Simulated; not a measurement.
**Mg-slab (1×1) on MoSe2 (1×1), started at antiparallel, shifted by (1/3,2/3) (MoSe2 trigonal-prismatic (1H); facing atoms over hollows or bridges; layers strained to one cell); the local minimum reached from a spacing of 2.9 Å, and another start can end elsewhere**

Methods: PBE+D3(BJ) (plane waves to 420 eV, PAW); PBE (plane waves to 420 eV, PAW); r2SCAN (plane waves to 500 eV, PAW). Geometries and values that name no level are of the first. Scalar-relativistic, without spin–orbit coupling; the runs are not spin-polarised. Its k-point mesh 15×15×1, Fermi–Dirac width 0.05 eV. A dipole correction is on.

The gap between facing atomic planes is 2.35 Å. The step of the vacuum level across the stack (top less bottom) is -0.64 eV. The in-plane strain of Mg-slab against the same thin slab relaxed alone is +6.3 %, the interaction energy of the frozen layers comes out as -50.3 meV/Å² and the interaction energy without the D3 term at this geometry is -10.5 meV/Å². The interaction energy at r2SCAN, without a dispersion term, at this geometry is -13.1 meV/Å². The spacing and interaction energy when relaxed at plain PBE (a flat surface, so the spacing is loose) comes out as 2.6 Å and -9.6 meV/Å², the work functions of the lower and upper faces comes out as 4.20 and 3.57 eV and the estimate of the barrier from a rigid shift of the sheet's edges is withheld, since binding this strong or this close can mix the sheet's bands with the metal's. The work function of the free Mg-slab face comes out as 3.80 eV and the electron barrier by the Schottky–Mott rule, from the layers frozen as in the stack is 0.08 eV.

```xyz
7
Lattice="3.2823 0.0000 0.0000 -1.6411 2.8425 0.0000 0.0000 0.0000 31.9200" Properties=species:S:1:pos:R:3 pbc="T T T"
Se     1.6411     0.9475     9.3514
Mo     0.0000     1.8950    11.0191
Se     1.6411     0.9475    12.7520
Mg     0.0000     0.0000    15.1046
Mg     1.6411     0.9475    17.5550
Mg     0.0000     0.0000    20.0131
Mg     1.6411     0.9475    22.5349
```
